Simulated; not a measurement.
Terminations of the (111)B surface of zinc-blende GaAs (As plane on top), measured from the surface '2x2 with 3 H on 4 top atoms'. Atoms come from or go to: Al: fcc Al, C: graphite, Ga: alpha gallium, H: ½ H2(g), N: ½ N2(g), O: ½ O2(g), S: ⅛ S8(g), Si: silicon. ΔE is the energy of forming the row's surface from that one (negative: more stable at these reservoirs); the vacuum level's shift is aligned on the shared bottom. No zero-point or thermal terms. These are constructed structures in small cells; real faces may alloy, dewet or reconstruct in larger ones, and not all known structures of the face are among them. Slabs of about 14 Å, Fermi-Dirac smearing of 0.025 eV. Bottom of the slabs: H caps. Relaxed from the named starts with such symmetry as they have, on meshes of like density; energies extrapolated to zero smearing; spin only where a row says so; no spin-orbit coupling, no U. Brackets mark spin-polarised runs, whose order is one that fits the cell. Where a second, spin-polarised start was run, the lower counts. A dash marks a value that is undefined for that row (no clear gap, or no work function of a gapped slab) or was not read reliably on its mesh.

The numbers are results of PBE (plane waves to 420 eV, PAW), not measurements.

| surface | atoms added per 1x1 | ΔE per 1x1 (eV) | slab gap (eV) | shift of the vacuum level (eV) | work function (eV) |
|---|---|---|---|---|---|
| 2x2 with 2 H on 4 top atoms [spin start, no net moment] | -0.25 H | 0.19 | – | 0.68 | 5.36 |
| NH2 on every top atom [spin start, no net moment] | +1.25 H, +1 N | -0.15 | – | -1.15 | 2.48 |
| 2x2 Si adatom at T4 [spin, 0.8 μB a cell] | -0.75 H, +0.25 Si | 0.53 | – | 0.41 | – |
| 2x2 with 3 NH2 on 4 top atoms | +0.75 H, +0.75 N | -0.25 | 0.64 | -0.15 | – |
| relaxed from the ideal As-terminated 1x1 (like top atoms buckled by 0.5 Å) [spin, 3.0 μB a cell] | -0.75 H | 0.63 | – | 0.71 | – |
| 2x2 O adatom at T4 (2 As–O bonds formed) [spin, 0.3 μB a cell] | -0.75 H, +0.25 O | 0.42 | – | 0.87 | 5.05 |
| 2x2 Al adatom at H3 | +0.25 Al, -0.75 H | … | – | 0.11 | – |
| 2x2 with 1 H on 4 top atoms [spin, 1.5 μB a cell] | -0.5 H | 0.44 | – | 0.79 | 5.36 |
| 2x2 Ga adatom at T1 [spin start, no net moment] | +0.25 Ga, -0.75 H | 0.61 | – | 0.25 | 4.91 |
| SH on every top atom [spin start, no net moment] | +0.25 H, +1 S | … | – | -0.02 | – |
| Ga trimer, 2x2 (3 Ga–Ga bonds formed; 3 Ga–Ga bonds broke) | +0.75 Ga, -0.75 H | 0.34 | 0.66 | -0.29 | – |
| CH3 on every top atom [spin start, no net moment] | +1 C, +2.25 H | -0.39 | – | -1.78 | – |

Question: Some entries are withheld; supply them.

Answer: 
- 2x2 Al adatom at H3, ΔE per 1x1 (eV): 0.33
- SH on every top atom [spin start, no net moment], ΔE per 1x1 (eV): -0.11
